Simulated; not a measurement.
Starting geometry of a relaxation of a model of amorphous Si24O50Ti, as a machine-learned potential (CHGNet) left it. It is a model cell: composition and starting density were chosen by hand, and all elements were melted together.

```yaml
crystal:
  lattice:
    - [10.40554, 0.00000, 0.00000]
    - [0.00000, 10.40554, 0.00000]
    - [0.00000, 0.00000, 10.40554]
  atoms:
    - { symbol: Si, position: [0.47150, 0.20252, 0.48675] }
    - { symbol: Si, position: [0.33612, 0.25047, 0.72940] }
    - { symbol: Si, position: [0.04942, 0.88174, 0.75330] }
    - { symbol: Si, position: [0.11813, 0.41819, 0.13596] }
    - { symbol: Si, position: [0.23198, 0.04100, 0.37311] }
    - { symbol: Si, position: [0.04450, 0.63733, 0.59158] }
    - { symbol: Si, position: [0.06790, 0.36455, 0.72711] }
    - { symbol: Si, position: [0.93611, 0.89075, 0.03840] }
    - { symbol: Si, position: [0.05194, 0.14548, 0.16317] }
    - { symbol: Si, position: [0.25450, 0.73056, 0.39058] }
    - { symbol: Si, position: [0.53312, 0.39397, 0.87889] }
    - { symbol: Si, position: [0.33489, 0.95564, 0.76288] }
    - { symbol: Si, position: [0.59602, 0.34510, 0.26124] }
    - { symbol: Si, position: [0.56332, 0.65671, 0.84083] }
    - { symbol: Si, position: [0.79325, 0.34170, 0.78352] }
    - { symbol: Si, position: [0.66042, 0.77341, 0.08530] }
    - { symbol: Si, position: [0.41515, 0.40666, 0.14138] }
    - { symbol: Si, position: [0.80390, 0.49479, 0.52012] }
    - { symbol: Si, position: [0.88665, 0.33807, 0.29085] }
    - { symbol: Si, position: [0.14317, 0.69540, 0.12041] }
    - { symbol: Si, position: [0.72744, 0.09763, 0.61656] }
    - { symbol: Si, position: [0.59665, 0.85407, 0.63519] }
    - { symbol: Si, position: [0.39365, 0.82635, 0.99206] }
    - { symbol: Si, position: [0.00373, 0.11566, 0.57097] }
    - { symbol: O, position: [0.01205, 0.02115, 0.69487] }
    - { symbol: O, position: [0.17836, 0.66816, 0.26919] }
    - { symbol: O, position: [0.98006, 0.03507, 0.08061] }
    - { symbol: O, position: [0.44128, 0.44971, 0.99507] }
    - { symbol: O, position: [0.45940, 0.26769, 0.82480] }
    - { symbol: O, position: [0.60499, 0.81567, 0.48348] }
    - { symbol: O, position: [0.66807, 0.71446, 0.22963] }
    - { symbol: O, position: [0.20607, 0.86701, 0.75280] }
    - { symbol: O, position: [0.18181, 0.08733, 0.23093] }
    - { symbol: O, position: [0.53132, 0.51557, 0.78112] }
    - { symbol: O, position: [0.42548, 0.71766, 0.88342] }
    - { symbol: O, position: [0.09261, 0.27299, 0.07621] }
    - { symbol: O, position: [0.49593, 0.26951, 0.16199] }
    - { symbol: O, position: [0.03843, 0.26335, 0.61049] }
    - { symbol: O, position: [0.58348, 0.11753, 0.55596] }
    - { symbol: O, position: [0.40145, 0.67828, 0.39192] }
    - { symbol: O, position: [0.74563, 0.34699, 0.21818] }
    - { symbol: O, position: [0.01171, 0.77969, 0.11933] }
    - { symbol: O, position: [0.71112, 0.95414, 0.67546] }
    - { symbol: O, position: [0.99483, 0.75963, 0.67426] }
    - { symbol: O, position: [0.68812, 0.36563, 0.90041] }
    - { symbol: O, position: [0.85238, 0.36894, 0.43913] }
    - { symbol: O, position: [0.77846, 0.44746, 0.66757] }
    - { symbol: O, position: [0.11999, 0.55284, 0.05173] }
    - { symbol: O, position: [0.07918, 0.51268, 0.67999] }
    - { symbol: O, position: [0.65662, 0.66397, 0.96950] }
    - { symbol: O, position: [0.85338, 0.10269, 0.52028] }
    - { symbol: O, position: [0.25724, 0.88730, 0.37893] }
    - { symbol: O, position: [0.11378, 0.07298, 0.46987] }
    - { symbol: O, position: [0.29768, 0.10014, 0.72020] }
    - { symbol: O, position: [0.78162, 0.87044, 0.05854] }
    - { symbol: O, position: [0.99804, 0.43734, 0.23823] }
    - { symbol: O, position: [0.75702, 0.19892, 0.73122] }
    - { symbol: O, position: [0.21153, 0.32986, 0.78235] }
    - { symbol: O, position: [0.51799, 0.48557, 0.23897] }
    - { symbol: O, position: [0.92005, 0.59924, 0.50425] }
    - { symbol: O, position: [0.63181, 0.73080, 0.72370] }
    - { symbol: O, position: [0.56380, 0.29669, 0.40369] }
    - { symbol: O, position: [0.97920, 0.87348, 0.89089] }
    - { symbol: O, position: [0.51965, 0.84739, 0.08322] }
    - { symbol: O, position: [0.67248, 0.55455, 0.46084] }
    - { symbol: O, position: [0.26772, 0.40840, 0.19045] }
    - { symbol: O, position: [0.26179, 0.77892, 0.06071] }
    - { symbol: O, position: [0.17291, 0.68004, 0.51401] }
    - { symbol: O, position: [0.45057, 0.90276, 0.67155] }
    - { symbol: O, position: [0.38662, 0.29133, 0.58555] }
    - { symbol: O, position: [0.36798, 0.11465, 0.40700] }
    - { symbol: O, position: [0.94595, 0.19467, 0.26965] }
    - { symbol: O, position: [0.94538, 0.34954, 0.82807] }
    - { symbol: O, position: [0.37276, 0.96140, 0.91556] }
    - { symbol: Ti, position: [0.57822, 0.67718, 0.37726] }
```

Method: PBE, scalar-relativistic without spin-orbit coupling (plane waves to 420 eV, PAW). Sampling: the zone centre alone; Fermi-Dirac width 0.02 eV; no spin polarisation. The cell may change its shape at fixed volume.

Neighbours within Si-Si 2.60 Å, Si-O 1.88 Å, Si-Ti 2.78 Å, O-O 1.58 Å, O-Ti 2.49 Å, Ti-Ti 3.12 Å count as bonded. Two cations that share two anions don't count as bonded, nor two that share one unless they lie closer than Si-Si 2.38 Å, Si-Ti 2.71 Å, Ti-Ti 3.04 Å.

### Question
What does the relaxation do?

### Answer
The energy falls by 20 meV/atom in 14 steps, and the largest force component goes from 0.26 to 0.017 eV/Å. Self-consistency was reached. Stress components of up to 1.4 GPa stay. Mean coordination at one set of cut-offs (metal atoms count anions alone where O, N, F or Cl are present): Si 4.00 to 4.00, O 2.00 to 2.02, Ti 4.00 to 5.00.

### Question
How do the atoms move (Å, apart from the cell's own change and a common shift)?

### Answer

| atom | dx | dy | dz |
|---|---|---|---|
| O49 | 0.16 | -0.04 | -0.43 |
| O42 | -0.25 | -0.18 | -0.27 |
| O52 | 0.24 | -0.03 | -0.31 |
| O73 | 0.01 | 0.20 | -0.30 |
| O68 | -0.08 | 0.30 | -0.13 |
| O63 | -0.31 | 0.13 | -0.03 |
| O55 | -0.10 | 0.23 | 0.21 |
| O40 | -0.13 | -0.17 | -0.25 |
| O26 | -0.29 | 0.12 | -0.07 |
| O27 | 0.27 | -0.13 | 0.06 |
| O53 | 0.05 | -0.30 | -0.07 |
| O30 | -0.14 | -0.21 | 0.13 |
| Si7 | 0.11 | 0.06 | -0.25 |
| O28 | 0.15 | -0.03 | 0.23 |
| O38 | 0.22 | -0.15 | -0.07 |
| O32 | -0.11 | 0.02 | 0.22 |
| O44 | -0.05 | -0.18 | 0.17 |
| O64 | -0.16 | 0.17 | 0.08 |
| O41 | 0.13 | -0.20 | 0.04 |
| Si16 | -0.15 | 0.16 | 0.09 |
| O31 | -0.20 | 0.13 | -0.02 |
| O34 | -0.06 | 0.07 | 0.21 |
| O50 | -0.05 | 0.22 | 0.02 |
| Si15 | -0.03 | 0.11 | -0.20 |
| O59 | 0.19 | -0.07 | 0.10 |
| O67 | -0.18 | 0.14 | 0.04 |
| Si10 | -0.08 | 0.03 | -0.20 |
| O36 | 0.18 | -0.06 | 0.09 |
| Si9 | 0.19 | -0.06 | 0.06 |
| Si23 | -0.11 | 0.17 | 0.05 |
| O66 | 0.07 | 0.13 | 0.15 |
| O70 | 0.14 | -0.09 | 0.12 |
| Si24 | 0.11 | -0.17 | -0.02 |
| O33 | 0.20 | 0.02 | 0.02 |
| O58 | 0.04 | 0.17 | -0.09 |
| Si17 | 0.13 | -0.03 | 0.15 |
| Si12 | -0.06 | 0.06 | 0.17 |
| O72 | 0.15 | -0.09 | 0.08 |
| O47 | -0.14 | 0.05 | -0.11 |
| O39 | 0.07 | -0.09 | -0.14 |
| O35 | -0.08 | 0.14 | 0.07 |
| O54 | -0.07 | 0.02 | 0.16 |
| Si5 | 0.12 | -0.07 | -0.11 |
| O57 | -0.05 | 0.06 | -0.15 |
| O45 | 0.07 | 0.12 | -0.10 |
| O74 | -0.06 | 0.13 | 0.09 |
| Si19 | 0.08 | -0.12 | 0.09 |
| Si20 | -0.16 | -0.01 | -0.03 |
| Si3 | -0.15 | -0.03 | 0.05 |
| Si14 | -0.03 | 0.13 | 0.09 |
| O25 | -0.04 | -0.13 | -0.09 |
| O69 | -0.06 | 0.00 | 0.13 |
| O51 | 0.10 | -0.10 | -0.04 |
| O65 | -0.05 | -0.08 | -0.11 |
| O48 | 0.07 | -0.10 | 0.07 |
| Si13 | 0.07 | -0.10 | 0.06 |
| O56 | 0.07 | -0.03 | 0.11 |
| Si4 | 0.10 | -0.01 | 0.08 |
| Ti75 | -0.06 | -0.10 | -0.04 |
| O37 | 0.01 | -0.06 | 0.10 |
| Si11 | 0.02 | 0.07 | 0.09 |
| Si22 | -0.06 | -0.08 | 0.06 |
| Si1 | 0.09 | -0.05 | 0.02 |
| Si18 | -0.09 | -0.01 | -0.05 |
| O29 | -0.03 | 0.07 | 0.07 |
| Si21 | 0.02 | -0.04 | -0.08 |
| Si6 | -0.01 | 0.02 | -0.08 |
| O43 | -0.02 | 0.00 | -0.08 |
| O71 | 0.08 | 0.00 | -0.01 |
| O62 | 0.08 | -0.02 | 0.01 |
| O46 | -0.01 | -0.07 | 0.03 |
| Si2 | 0.03 | 0.02 | 0.06 |
| O61 | -0.02 | 0.03 | 0.05 |
| O60 | -0.05 | 0.04 | -0.02 |
| Si8 | -0.06 | 0.00 | -0.01 |
